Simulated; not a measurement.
System: antifluorite Li2Se. Method: r²SCAN+SOC (plane waves, PAW).

Run with plane-wave cutoff 560 eV, 10×10×10 k mesh, Fermi–Dirac smearing 0.01 eV, PAW data made under PBE.

The cell has the measured lattice: a = b = c = 6.002 Å, α = β = γ = 90.00°.

Q: Estimate the band gap and smallest direct gap on the k points sampled that the calculation returns.

A: 
* **band gap**: 3.36 eV (indirect)
* **smallest direct gap on the k points sampled**: 3.94 eV

Note: cell and atoms aren't relaxed at this level (pressure -0.3 GPa).

The computed numbers hold no vibrational or temperature effects.

Computing time: around 70 core-seconds (rough).

The program is a first-principles code.
